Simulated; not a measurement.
Input and output of a self-consistent single point for BaTiO₃ (Pmm2, 5 atoms in the cell) (unnamed code).

Method of the run: PBE (plane waves, PAW; the unnamed code).

The change in words: 1 x 1 x 1 supercell, one O atom moved by 0.02 angstrom along z. The reference is the ideal cubic perovskite (Pm-3m), whose forces vanish by symmetry, not because it is the ground state; Pmm2 is only the symmetry left by the displacement. Reference geometry:
```xyz
5
Lattice="4.0120 0.0000 0.0000 0.0000 4.0120 0.0000 0.0000 0.0000 4.0120" Properties=species:S:1:pos:R:3 pbc="T T T"
Ba     0.0000     0.0000     0.0000
Ti     2.0060     2.0060     2.0060
O      2.0060     0.0000     2.0060
O      0.0000     2.0060     2.0060
O      2.0060     2.0060     0.0000
```

Reference input (self-consistent single point, DFT, PBE, plane waves, default PAW files): basis.ecutwfc = 420 eV; kpoints.mp_grid.grid = 6 6 6; hamiltonian.xc = pbe; hamiltonian.pseudopotentials = {kind: paw} (the program's default PAW files); scf.occupations.method = fermi_dirac; scf.occupations.width = 0.01 eV. This run's input differs from it in these lines:

```diff
@@ -10,3 +10,3 @@
     - { symbol: O, position: [0.50000000, 0.00000000, 0.50000000] }
-    - { symbol: O, position: [0.00000000, 0.50000000, 0.50000000] }
+    - { symbol: O, position: [0.00000000, 0.50000000, 0.50498500] }
     - { symbol: O, position: [0.50000000, 0.50000000, 0.00000000] }
```

Log, with long lists cut:

```
SCF iter   1: F=—  HF=-10159.564246 eV  |F-HF|=—  |Δ(HF+E_count)|=         —  Δρ=1.51e-3  dr2=7.42e-4  ethr=1.77e-3  ⟨swp⟩=6.3  Hψ=8059  notcnv=0
all-band conjugate gradients solve this SCF's bands
preconditioner: auto → Resta (q_TF=auto, 2.519 Å⁻¹)
SCF iter   2: F=—  HF=-10159.564525 eV  |F-HF|=—  |Δ(HF+E_count)|=   2.79e-4  Δρ=7.29e-4  dr2=1.80e-4  ethr=1.86e-6  ⟨swp⟩=2.0  Hψ=3600  notcnv=0  defer=50
SCF iter   3: F=—  HF=-10159.564655 eV  |F-HF|=—  |Δ(HF+E_count)|=   1.29e-4  Δρ=1.03e-4  dr2=1.17e-5  ethr=4.50e-7  ⟨swp⟩=2.4  Hψ=2367  notcnv=0  defer=51
SCF iter   4: F=—  HF=-10159.563897 eV  |F-HF|=—  |Δ(HF+E_count)|=   7.58e-4  Δρ=5.97e-5  dr2=3.11e-6  ethr=2.92e-8  ⟨swp⟩=2.0  Hψ=2949  notcnv=0  defer=51
SCF iter   5: F=—  HF=-10159.563896 eV  |F-HF|=—  |Δ(HF+E_count)|=   2.34e-7  Δρ=2.37e-5  dr2=2.00e-7  ethr=7.78e-9  ⟨swp⟩=2.6  Hψ=2721  notcnv=0  defer=51
SCF iter   6: F=-10159.563896 eV  HF=-10159.563896 eV  |F-HF|=4.26e-9  |Δ(HF+E_count)|=   1.60e-8  Δρ=7.14e-6  dr2=1.89e-8  ethr=2.50e-10  ⟨swp⟩=8.5  Hψ=7241  notcnv=0
SCF 1 converged in 6 iterations: F = -10159.563896 eV  dr2 = 1.89e-8
Free energy (F): -10159.563896 eV
Internal energy: -10159.563896 eV  (E = F + TS)
E sigma→0 (E₀):  -10159.563896 eV
Fermi energy:    11.103306 eV
--- Forces (eV/Å), atoms counted from 1 ---
  atom   1  Ba     0.00000000     0.00000000     0.01205341
  atom   2  Ti     0.00000000     0.00000000     0.01302486
  atom   3  O      0.00000000     0.00000000    -0.01213792
  atom   4  O      0.00000000     0.00000000    -0.10436612
  atom   5  O      0.00000000     0.00000000     0.09142696
--- Stress (GPa, compression-positive) ---
        0.893092       0.000000       0.000000
        0.000000       0.899797       0.000000
        0.000000       0.000000       0.897864
  P = ⅓ Tr σ = 0.8969 GPa (8.969 kbar)
  The stress holds the Pulay correction. Without it, at fixed plane waves, as pw.x and ABINIT print it: P = 0.3544 GPa
```

The run converged in 6 iterations. Against the reference run the free energy stays essentially unchanged (within 1 meV/atom), the pressure stays at 0.90 GPa, the largest force goes from 0.000 to 0.104 eV/Å and the gap on the mesh stays at 1.795 eV.

The starting cell has typed, rounded lattice constants, without a prior relaxation at this level. Its lattice was rescaled by up to half a per cent. For this run, on top of that: 1 x 1 x 1 supercell, one O atom moved by 0.02 angstrom along z. The unnamed code's pressure includes its estimate of the finite-basis (Pulay) stress. Without the estimate this run gives 0.35 GPa.

Keys are those of the unnamed code.
